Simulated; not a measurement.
zinc blende CdTe, (110) cell, strained to CdSe (held in plane at the lattice of CdSe): strain -6.36 and -6.39 % in plane, +6.49 % along the normal after relaxing.

```xyz
4
Lattice="4.3817 0.0000 0.0000 0.0000 6.1948 0.0000 0.0000 0.0000 4.9830" Properties=species:S:1:pos:R:3 pbc="T T T"
Cd     0.0000    -0.0930     0.0000
Te     2.1908     1.6417     0.0000
Cd     2.1908     3.0044     2.4915
Te     0.0000     4.7391     2.4915
```

Values marked by level come from PBE (plane waves to 420 eV, PAW); r2SCAN (plane waves to 500 eV, PAW); HSE06 (plane waves to 420 eV, PAW). Geometries and values that name no level are of the first. Spin–orbit coupling is left out; with elements this heavy it can move edges by tenths of an eV. Its k-point mesh 7×5×6, Fermi–Dirac width 0.01 eV. HSE06 ran on meshes of its own (5×3×4); its edges and gaps are taken over the mesh and over extra points off it, mostly where PBE has its edges.

All levels ran on one geometry.

```
level    mesh  gap (eV)  valence edge over the mean potential (eV)  conduction edge (eV)
------  -----  --------  -----------------------------------------  --------------------
PBE     7×5×6      0.43                                       0.55                  0.98
r2SCAN  7×5×6      0.87                                       0.31                  1.19
HSE06   5×3×4      1.21                                       0.09                  1.29
```
